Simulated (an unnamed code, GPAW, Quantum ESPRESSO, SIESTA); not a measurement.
**Code comparison for a (001) slab of PbTiO3 (cut from a parent of space group no. 99; 10 atoms in the cell)**

Self-consistent single point.

```xyz
10
Lattice="3.9589 0.0000 0.0000 0.0000 3.9589 0.0000 0.0000 0.0000 20.6898" Properties=species:S:1:pos:R:3 pbc="T T T"
Ti     1.9794     1.9794     9.2327
Ti     1.9794     1.9794    13.3827
Pb     0.0000     0.0000     7.0000
Pb     0.0000     0.0000    11.1500
O      1.9794     1.9794     7.4648
O      0.0000     1.9794     9.5398
O      1.9794     0.0000     9.5398
O      1.9794     1.9794    11.6148
O      0.0000     1.9794    13.6898
O      1.9794     0.0000    13.6898
```

All programs got the same cell, k-point mesh and kind of occupations (in the unnamed code's words: kpoints.mp_grid.grid = 5 5 1; scf.occupations.method = gaussian; scf.occupations.width = 0.05 eV); potentials, basis and cutoffs are each program's usual ones.

```tsv
code	model	largest force (eV/Å)	k-points	cutoff
GPAW	PBE, GPAW PAW datasets PBE (gpaw-data 1.0.1)	2.356	6	950 eV
unnamed code	PBE, PAW files	2.230	6	default
Quantum ESPRESSO	PBE, PseudoDojo standard norm-conserving (PBE) pseudopotentials	2.238	6	85 Ry
SIESTA	GGA PBE, numerical atomic orbitals DZP, PseudoDojo PBE standard norm-conserving potentials (rewritten from UPF to PSML)	2.201	13	grid 400 Ry
```

Size of the force on each atom (eV/Å):

```csv
code,Ti1,Ti2,Pb3,Pb4,O5,O6,O7,O8,O9,O10
GPAW,2.356,1.815,0.866,1.923,2.064,0.889,0.889,2.238,0.431,0.431
unnamed code,2.230,1.675,0.862,1.955,1.900,0.929,0.929,2.068,0.447,0.447
Quantum ESPRESSO,2.238,1.661,0.868,1.947,1.866,0.935,0.935,2.052,0.463,0.463
SIESTA,2.201,1.756,0.992,1.981,2.028,0.818,0.818,2.196,0.519,0.519
```

The spread over the programs that give each value: largest force within 0.155 eV/Å.

The starting cell has typed, rounded lattice constants, without a prior relaxation at this level. The slab is cut from that crystal, and its faces are unrelaxed. Its lattice was rescaled in the plane by a random factor within 2.5 % of one. On the unnamed code's run: Spin-orbit coupling is off. Spin polarisation is off, so a magnetic state, if there is one, cannot be reached. The two faces of this cut differ, and no dipole correction was used. In the base run, forces exceed 1 eV/Å.

**Question.** Why do the programs differ, and what cannot be compared?

**Answer.** Differences of this kind can come from the potentials, where these differ, and from what each basis and cutoff leave unconverged. The zero of total energies and Fermi levels follows the potentials and each program's conventions, so they are not compared here. SIESTA uses small atom-centred bases, whose incompleteness enters pressures, forces and empty levels differently from a plane-wave cutoff. The programs reduce the same mesh by symmetry to different extents, which changes the work and not the result.

Left out of this page: ABINIT (stopped by limits of time or memory); CP2K (unsound by tests on forces, stress, charge or solver warnings).

The unnamed code is an electronic-structure program.

Keys are those of the unnamed code.
